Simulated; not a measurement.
Start of a relaxation of (Ru,Re) alloy cell ReRu (hexagonal close-packed start), prepared with a machine-learned potential:

```yaml
crystal:
  lattice:
    - [-0.00238, -4.78331, -4.40979]
    - [-0.00230, 4.77766, -4.40366]
    - [5.52077, 0.00287, 4.40965]
  atoms:
    - { symbol: Re, position: [0.58445, 0.41563, 0.25072] }
    - { symbol: Re, position: [0.21042, 0.54296, 0.00106] }
    - { symbol: Ru, position: [0.70528, 0.03877, 0.99699] }
    - { symbol: Ru, position: [0.33380, 0.16767, 0.75313] }
    - { symbol: Re, position: [0.45969, 0.79452, 0.49931] }
    - { symbol: Ru, position: [0.95512, 0.29277, 0.50292] }
    - { symbol: Ru, position: [0.08393, 0.91371, 0.24724] }
    - { symbol: Re, position: [0.83443, 0.66812, 0.75006] }
    - { symbol: Re, position: [0.54055, 0.20937, 0.49928] }
    - { symbol: Ru, position: [0.16988, 0.33223, 0.24708] }
    - { symbol: Re, position: [0.66531, 0.83048, 0.25069] }
    - { symbol: Re, position: [0.29057, 0.95688, 0.99994] }
    - { symbol: Ru, position: [0.41972, 0.58623, 0.75301] }
    - { symbol: Re, position: [0.91458, 0.08204, 0.74894] }
    - { symbol: Ru, position: [0.04107, 0.71129, 0.50276] }
    - { symbol: Ru, position: [0.79120, 0.45733, 0.99687] }
```

The numbers are results of PBE (plane waves to 420 eV, PAW), not measurements. Spin–orbit coupling is left out; the runs are not spin-polarised. Its k-point mesh 6×6×6, Fermi–Dirac width 0.05 eV.

Held fixed: nothing of the cell; free forces relaxed under 0.03 eV/Å.

What does it relax into, and how much energy is released?

The energy falls by 0.159 eV, and the end has space group P-1.

```yaml
crystal:
  lattice:
    - [-0.01117, -4.77238, -4.37046]
    - [0.00306, 4.76893, -4.36676]
    - [5.50644, 0.00994, 4.37366]
  atoms:
    - { symbol: Re, position: [0.58437, 0.41861, 0.24875] }
    - { symbol: Re, position: [0.20595, 0.53971, 0.99735] }
    - { symbol: Ru, position: [0.70777, 0.04182, 0.99985] }
    - { symbol: Ru, position: [0.33329, 0.16641, 0.75074] }
    - { symbol: Re, position: [0.45555, 0.78859, 0.50105] }
    - { symbol: Ru, position: [0.95836, 0.29405, 0.50050] }
    - { symbol: Ru, position: [0.08351, 0.91483, 0.24948] }
    - { symbol: Re, position: [0.83146, 0.66422, 0.74965] }
    - { symbol: Re, position: [0.54063, 0.20639, 0.50125] }
    - { symbol: Ru, position: [0.16664, 0.33095, 0.24950] }
    - { symbol: Re, position: [0.66945, 0.83641, 0.24895] }
    - { symbol: Re, position: [0.29354, 0.96078, 0.00035] }
    - { symbol: Ru, position: [0.41723, 0.58318, 0.75015] }
    - { symbol: Re, position: [0.91905, 0.08529, 0.75265] }
    - { symbol: Ru, position: [0.04149, 0.71017, 0.50052] }
    - { symbol: Ru, position: [0.79171, 0.45859, 0.99926] }
```
